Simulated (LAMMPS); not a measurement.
Pressure dependence of Cu (fcc) at 810 K, from the crystal.

Model: classical MD, pair style eam/fs, file CuZr_mm.eam.fs, run in LAMMPS.

```tsv
P (GPa)	state	volume	coordination number
0	crystal; no diffusion seen in 30 ps	12.3976 ± 0.0003 Å³/atom	12.0 (counted to 3.14 Å)
2	crystal; no diffusion seen in 30 ps	12.2130 ± 0.0005 Å³/atom	12.0 (counted to 3.14 Å)
5	crystal; no diffusion seen in 30 ps	11.9551 ± 0.0005 Å³/atom	12.0 (counted to 3.10 Å)
```

Caution (rows 2; 5): a run this short can hold a crystal over, or a liquid under, the potential's own melting point, which these runs don't give.

Estimate the isothermal bulk modulus at zero pressure. A parabola P(ln V) through the three points gives −dP/d ln V = 130 GPa at zero pressure.

States go by the mean squared displacement: a species diffuses where it passes 1.5 Å², still rises and gives D over 1e-6 cm²/s; a crystal has left its structure where atoms lie 0.35 Å off their sites on average or a cubic box changes its shape by 3 %, or the axial ratios of another lie 8 % off the starting cell's, which the potential's own relaxation can also do.

Errors shown are sampling errors alone.
